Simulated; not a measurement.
Input and output of a self-consistent single point for HgF (I4mm, 4 atoms in the cell) (unnamed code)

Computed with LDA (PW92), default PAW files made with PBE (plane waves; the unnamed code).

Input:

Unnamed-code input:
```yaml
# HgF
crystal:
  lattice:
    - [-1.834963, 1.834963, 5.539318]
    - [1.834963, -1.834963, 5.539318]
    - [1.834963, 1.834963, -5.539318]
  atoms:
    - { symbol: Hg, position: [0.889033, 0.889033, 0.000000] }
    - { symbol: Hg, position: [0.115480, 0.115480, 0.000000] }
    - { symbol: F, position: [0.688150, 0.688150, 0.000000] }
    - { symbol: F, position: [0.311850, 0.311850, 0.000000] }
basis:
  ecutwfc: 420.0 eV
kpoints:
  mp_grid: { grid: [8, 8, 8] }
hamiltonian:
  xc: lda
  pseudopotentials: { kind: paw }
scf:
  occupations: { method: fixed }
output:
  forces: true
  eigenvalues: true
  stress: true
```

Output (repeated stretches shortened):

```
WARN dft: RAYON_NUM_THREADS=1 ignored (pool sized by the plan → 1); use --threads N
basis.fft_grid_basis auto: the FFT boxes are laid along the combinations [[1, 0, 1], [0, 1, 1], [0, 0, 1]] of the cell's own vectors, 3.670, 3.670 and 6.117 Å …
Pseudopotentials: kind: paw
Pseudopotential: Hg, paw, valence charge 20
Pseudopotential: F, paw, valence charge 7
Crystal: 4 atoms, lattice volume = 74.606 Å³
Basis set: ecut = 420 eV, 1439 PW (Γ), FFT grids on a1+a3, a2+a3, a3
Bands: 33, of which v1, the nominal top of the filled ones, is band 27 counted from 1 (26 counted from 0)
Symmetry: 8 space group operations
Space group: I4mm (ITA 107), of the structure as read, at distance tolerance 4.2e-5 Å
k-points: 59 of 512 (time reversal used)
PAW frozen core: Hg, regenerated for the run's functional, and the local potential with it
PAW frozen core: F, regenerated for the run's functional, and the local potential with it
Initial density: superposition of atomic densities (neutral atoms: chi_scale 0, normalization atom), corrected by the library's trained network
Initial wavefunctions: pseudopotential atomic-orbital guess
Eigensolver: davidson
Functional: x = slater, c = lda
SCF iter   1: F=—  HF=-28631.371532 eV  |F-HF|=—  |Δ(HF+E_count)|=         —  Δρ=2.01e-2  dr2=2.32e-1  ethr=1.77e-3  ⟨swp⟩=4.9  Hψ=6429  notcnv=0  defer=229
all-band conjugate gradients solve this SCF's bands
preconditioner: auto → Resta (q_TF=auto, 2.585 Å⁻¹)
SCF iter   2: F=—  HF=-28631.316419 eV  |F-HF|=—  |Δ(HF+E_count)|=   5.51e-2  Δρ=6.40e-3  dr2=1.50e-2  ethr=4.29e-4  ⟨swp⟩=2.0  Hψ=3665  notcnv=0  defer=229
SCF iter   3: F=—  HF=-28631.312668 eV  |F-HF|=—  |Δ(HF+E_count)|=   3.75e-3  Δρ=2.23e-3  dr2=3.14e-3  ethr=2.78e-5  ⟨swp⟩=2.4  Hψ=3127  notcnv=0  defer=235
SCF iter   4: F=—  HF=-28631.311728 eV  |F-HF|=—  |Δ(HF+E_count)|=   9.40e-4  Δρ=6.14e-4  dr2=3.06e-4  ethr=5.81e-6  ⟨swp⟩=2.9  Hψ=2965  notcnv=0  defer=233
SCF iter   5: F=—  HF=-28631.311661 eV  |F-HF|=—  |Δ(HF+E_count)|=   6.71e-5  Δρ=2.34e-4  dr2=3.29e-5  ethr=5.66e-7  ⟨swp⟩=2.1  Hψ=2724  notcnv=0  defer=109
SCF iter   6: F=—  HF=-28631.311670 eV  |F-HF|=—  |Δ(HF+E_count)|=   9.08e-6  Δρ=1.34e-4  dr2=9.57e-6  ethr=6.08e-8  ⟨swp⟩=2.0  Hψ=2983  notcnv=0  defer=83
SCF iter   7: F=—  HF=-28631.311670 eV  |F-HF|=—  |Δ(HF+E_count)|=   9.76e-8  Δρ=4.04e-5  dr2=1.01e-6  ethr=1.77e-8  ⟨swp⟩=2.0  Hψ=1980  notcnv=0  defer=83
SCF iter   8: F=-28631.311670 eV  HF=-28631.311670 eV  |F-HF|=1.16e-9  |Δ(HF+E_count)|=   1.52e-7  Δρ=6.72e-6  dr2=3.72e-8  ethr=1.85e-10  ⟨swp⟩=8.4  Hψ=9130  notcnv=0
SCF 1 converged in 8 iterations: F = -28631.311670 eV  dr2 = 3.72e-8
SCF converged after 8 iterations
Free energy (F): -28631.311670 eV
Harris-Foulkes:  -28631.311670 eV  (|F-HF|=1.16e-9)
Internal energy: -28631.311670 eV  (E = F + TS)
E sigma→0 (E₀):  -28631.311670 eV
Fermi energy:    7.106133 eV
--- Per-component energies (eV) ---
  E_band       = -1001.174564
  E_kinetic    = 1612.671628
  E_local      = -6960.909780  (includes V_loc(G=0)·N_el)
  E_nonlocal   = 315.139520
  E_hartree    = 2890.819157
  E_xc         = -590.144719
  E_vxc        = -721.025364  (∫ρ·V_xc dr)
  E_paw        = -19685.113427  (= ΣΔE_a)
  E_vpaw       = -1028.695406  (= ΣTr[D̂ρ^β])
  E_aug_tail   = 0.005440  (compensation charges beyond the density's cutoff)
  E_ewald      = -6215.158178
  E_core_change = 1.378689  (= ΣΔE_core)
  E_smearing   = -0.000000  (= −TS)
  E_closure    = 0.000000  (closes the sum)
  Σ components = -28631.311670   (vs F -28631.311670, Δ=0.00e0)
--- Forces (eV/Å), atoms counted from 1 ---
  atom   1  Hg    -0.00000000    -0.00000000    -1.06371496
  atom   2  Hg     0.00000000     0.00000000     0.83959669
  atom   3  F     -0.00000000     0.00000000     0.55806083
  atom   4  F      0.00000000     0.00000000    -0.33391681
  max |Σ_I F_I| component: 2.58e-5 eV/Å
--- Stress (GPa, compression-positive) ---
       -4.244527      -0.000000       0.000000
       -0.000000      -4.244527      -0.000000
        0.000000      -0.000000      -8.150491
  P = ⅓ Tr σ = -5.5465 GPa (-55.465 kbar)
  The stress holds the Pulay correction. Without it, at fixed plane waves, as pw.x and ABINIT print it: P = -6.0364 GPa
--- Band table (eV; the first three rows and the last of 59) ---
  k-point 0: bands = ["-105.5233", "-105.5024", "-54.0331", "-53.8300", "-53.7832", "-53.7832", "-53.7575", "-53.7575", "-13.6855", "-13.2520", "0.6016", "2.2627", "2.2627", "2.4583", "2.6727", "2.7408", "2.7408", "3.0208", "3.1400", "3.2574", [...]
  k-point 1: bands = ["-105.5233", "-105.5024", "-54.0330", "-53.8300", "-53.7836", "-53.7835", "-53.7579", "-53.7578", "-13.6471", "-13.2701", "0.6330", "2.1611", "2.2208", "2.5098", "2.5502", "2.6819", "2.8387", "2.9023", "3.0560", "3.3063", [...]
  k-point 2: bands = ["-105.5233", "-105.5024", "-54.0327", "-53.8301", "-53.7845", "-53.7844", "-53.7587", "-53.7586", "-13.5589", "-13.3142", "0.6951", "1.8488", "2.1507", "2.3317", "2.6268", "2.6721", "2.7747", "2.9898", "3.1024", "3.3963", [...]
  k-point 58: bands = ["-105.5233", "-105.5024", "-54.0323", "-53.8309", "-53.7834", "-53.7834", "-53.7573", "-53.7573", "-13.6754", "-13.2573", "0.7860", "1.8702", "1.8702", "2.0169", "2.3809", "2.7555", "2.9073", "3.0626", "3.2136", "3.5350", [...]
```

The run converged in 8 iterations.

The starting cell comes from a database of computed structures (which also holds hypothetical and non-ambient phases and stackings), without a prior relaxation at this level. Its lattice was rescaled by up to half a per cent. One atom was moved a little off its site on purpose. Spin-orbit coupling is off. With a pressure of about -6 GPa the cell is away from its equilibrium volume at this level. Forces in this geometry exceed 1 eV/Å. The unnamed code's pressure includes its estimate of the finite-basis (Pulay) stress.
